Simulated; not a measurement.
The parent structure is NaF in the rock salt structure (space group Fm-3m, No. 225).

```
NaF
1.0
    0.00000     2.35059     2.35059
    2.35059     0.00000     2.35059
    2.35059     2.35059     0.00000
Na F
1 1
Direct
  0.00000   0.00000   0.00000
  0.50000   0.50000   0.50000
```

Cartesian axes are those of the cell as printed.

Method: PBE/PAW, scalar-relativistic without spin-orbit coupling.

Modification: an isotropic linear strain of +1.50 %, atoms relaxed at fixed cell.

Task: Predict the stress tensor and what it implies for the stiffness.

Result: Stress of the strained cell less that of the base (GPa, compression positive):
```
  -1.81    0.00    0.00
   0.00   -1.81    0.00
   0.00    0.00   -1.81
```

Then B = −ΔP/(ΔV/V₀) with ΔV/V₀ = 0.0457 gives secant stiffness values (nonlinear terms included at this strain): B ≈ 40 GPa.

Stability against distortions was not tested.
